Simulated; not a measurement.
```yaml
crystal:
  lattice:
    - [3.84930, 0.00000, 0.00000]
    - [0.00000, 3.84930, 0.00000]
    - [0.00000, 0.00000, 30.68054]
  atoms:
    - { symbol: Be, position: [0.00000, 0.00000, 0.99737] }
    - { symbol: Se, position: [0.50000, 0.00000, 0.03780] }
    - { symbol: Be, position: [0.50000, 0.50000, 0.07816] }
    - { symbol: Se, position: [0.00000, 0.50000, 0.11861] }
    - { symbol: Be, position: [0.00000, 0.00000, 0.15903] }
    - { symbol: Se, position: [0.50000, 0.00000, 0.19946] }
    - { symbol: Be, position: [0.50000, 0.50000, 0.23989] }
    - { symbol: Se, position: [0.00000, 0.50000, 0.28032] }
    - { symbol: Be, position: [0.00000, 0.00000, 0.32074] }
    - { symbol: Se, position: [0.50000, 0.00000, 0.36117] }
    - { symbol: Be, position: [0.50000, 0.50000, 0.40161] }
    - { symbol: Se, position: [0.00000, 0.50000, 0.44198] }
    - { symbol: Be, position: [0.00000, 0.00000, 0.48241] }
    - { symbol: S, position: [0.50000, 0.00000, 0.51772] }
    - { symbol: Zn, position: [0.50000, 0.50000, 0.56244] }
    - { symbol: S, position: [0.00000, 0.50000, 0.60683] }
    - { symbol: Zn, position: [0.00000, 0.00000, 0.65118] }
    - { symbol: S, position: [0.50000, 0.00000, 0.69553] }
    - { symbol: Zn, position: [0.50000, 0.50000, 0.73989] }
    - { symbol: S, position: [0.00000, 0.50000, 0.78424] }
    - { symbol: Zn, position: [0.00000, 0.00000, 0.82860] }
    - { symbol: S, position: [0.50000, 0.00000, 0.87295] }
    - { symbol: Zn, position: [0.50000, 0.50000, 0.91734] }
    - { symbol: S, position: [0.00000, 0.50000, 0.96206] }
```

Values marked by level come from PBE (plane waves to 420 eV, PAW); HSE06 (plane waves to 420 eV, PAW). Geometries and values that name no level are of the first. Scalar-relativistic, without spin–orbit coupling; PBE gaps are too small against experiment. Its k-point mesh 6×6×1, Fermi–Dirac width 0.01 eV. HSE06 ran on meshes of its own (5×5×4); its edges and gaps are taken over the mesh and over extra points off it, mostly where PBE has its edges.

**Question.** This cell holds two materials in layers. Name them, and give its gap and band alignment.

**Answer.** A (001) superlattice of 6 double layers of BeSe and 6 of ZnS (both in the zinc blende type), in-plane lattice that of ZnS; the first cation plane of ZnS is replaced by that of BeSe, so both interfaces are alike; the cell holds Be7Se6S6Zn5. Offsets are the edge of ZnS less that of BeSe.
* **strain of bulk BeSe held on this lattice, in plane and along the normal**: +5.13 %, then -4.15 %
* **PBE gap of the superlattice over the mesh and listed points off it**: 2.25 eV
* **valence offset, ZnS less BeSe (PBE)**: -0.43 eV
* **conduction offset, ZnS less BeSe (PBE)**: -0.61 eV
* **alignment (PBE)**: type II (staggered)
* **valence offset, ZnS less BeSe (HSE06 edges on the PBE line-up)**: -0.60 eV
* **conduction offset, ZnS less BeSe (HSE06 edges on the PBE line-up)**: -0.38 eV
* **alignment (HSE06 edges on the PBE line-up)**: type II (staggered)
